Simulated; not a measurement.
KMgF3: pressure series

The parent structure is KMgF3 in the cubic perovskite structure (space group Pm-3m, No. 221; a = 4.054 Å).

Cell and atoms are relaxed at each pressure.

Calculations: PBE, PAW, 420 eV (scalar-relativistic without spin-orbit coupling).

```csv
pressure (GPa),band gap (eV)
-2,6.73
-1,6.85
0,6.96
0.3,6.99
0.7,7.03
1.5,7.12
5,7.44
7.5,?
10,7.85
```

Fit E_g = E₀ + αP + βP² to the rows shown and predict the withheld row.

Least squares on the printed values gives E₀ = 6.96 eV, α = 107 meV/GPa, β = -1.8 meV/GPa² (largest residual 0.01 eV); this predicts 7.66 eV, and the run gives 7.65 eV, in agreement.

Load acts through the strain it causes; cell and atoms are relaxed under it. Whether these cells are dynamically stable was not tested. No other phases were tried under pressure.
